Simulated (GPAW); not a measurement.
GPAW run on GeTe (R3m, 2 atoms in the cell): self-consistent single point.

Computed with PBE, GPAW PAW datasets PBE (gpaw-data 1.0.1) (plane waves; GPAW).

```
GeTe
1.0
    2.10078     1.21288     3.69006
   -2.10078     1.21288     3.69006
    0.00000    -2.42577     3.69006
Ge Te
1 1
Cartesian
  0.00000   0.00000  11.03418
  0.00000   0.00000   5.85366
```

Reference input (self-consistent single point, DFT PBE, plane waves, GPAW PAW datasets PBE (gpaw-data 1.0.1)): mode = pw; ecut = 600 eV; xc = PBE; kpts = 5 5 5; mesh shift (steps) = 0 0 0; occupations.name = fermi-dirac; occupations.width = 0 eV; nbands = -8; convergence.bands = -6; symmetry.symmorphic = false; symmetry.tolerance = 0.0005; maxiter = 150. This run's input differs from it in these lines:

```diff
@@ -1,2 +1,3 @@
 from ase import Atoms
+from ase.dft.kpoints import monkhorst_pack
 from ase.units import GPa
@@ -14,3 +15,3 @@
             xc='PBE',
-            kpts=(5, 5, 5),
+            kpts=monkhorst_pack((7, 7, 7)) + [0.5 / 7, 0.5 / 7, 0.5 / 7],
             occupations={'name': 'fermi-dirac', 'width': 0.0},
```

Output (repeated stretches shortened):

```
     iter     time        total  log10-change:
                         energy   eigst   dens
iter:   1 --:--:--    -7.924356   +0.09
iter:   2 --:--:--    -7.925734   -0.74  -1.26
iter:   3 --:--:--    -7.921580c  -2.38  -1.28
iter:   4 --:--:--    -7.924884c  -3.52  -1.60
iter:   5 --:--:--    -7.921105c  -3.58  -1.74
iter:   6 --:--:--    -7.921122c  -5.32  -2.53
iter:   7 --:--:--    -7.921097c  -5.39  -2.63
iter:   8 --:--:--    -7.921096c  -6.04  -3.04
iter:   9 --:--:--    -7.921096c  -6.68  -3.28
iter:  10 --:--:--    -7.921096c  -7.41c -3.83
iter:  11 --:--:--    -7.921096c  -8.74c -4.26c
Converged after 11 iterations.

Dipole moment: (-0.000000, -0.000000, 1.412725) |e|*Ang

Energy contributions relative to reference atoms: (reference = -241888.321286)

Kinetic:        +11.628246
Potential:      -12.166539
External:        +0.000000
XC:              -7.532124
Entropy (-ST):   +0.000000
Local:           +0.149321
SIC:             +0.000000
--------------------------
Free energy:     -7.921096
Extrapolated:    -7.921096

Showing only first 2 kpts
 Kpt  Band  Eigenvalues  Occupancy
  0     3      3.98433    2.00000
  0     4      4.78550    2.00000
  0     5      7.74607    0.00000
  0     6      8.64648    0.00000

  1     3      4.24765    2.00000
  1     4      4.24765    2.00000
  1     5      8.41951    0.00000
  1     6      8.87583    0.00000

Fermi level: 6.15135

Gap: 0.727 eV
Transition (v -> c):
   [... lines left out ...]
Direct/indirect transitions are different
Direct gap: 1.128 eV
Transition at: (s=0, k=21, n=4, [0.36, 0.21, 0.21])
Energy (eV): -7.921096

Forces in eV/Ang:
  0 Ge   -0.00000    0.00000   -0.05722
  1 Te    0.00000   -0.00000    0.05171

Stress tensor:
    -0.000200    -0.000000     0.000000
    -0.000000    -0.000200    -0.000000
     0.000000    -0.000000     0.004553
Stress (GPa, Voigt): [-0.0321 -0.0321  0.7295 -0.      0.     -0.    ]
```

The run converged in 11 iterations. GPAW prints stress with tension positive. Against the reference run the free energy rises by 7.2 meV/atom, the pressure moves little (-0.28 to -0.22 GPa), the largest force goes from 0.143 to 0.057 eV/Å and the gap on the mesh goes from 0.767 to 0.727 eV.

The starting cell comes from a database of computed structures (which also holds hypothetical and non-ambient phases and stackings), without a prior relaxation at this level. Its lattice was rescaled by up to half a per cent. One atom was moved a little off its site on purpose. Spin-orbit coupling is off. Another mesh or the band path of this cell gives a smaller gap, so this value is not converged in the mesh.
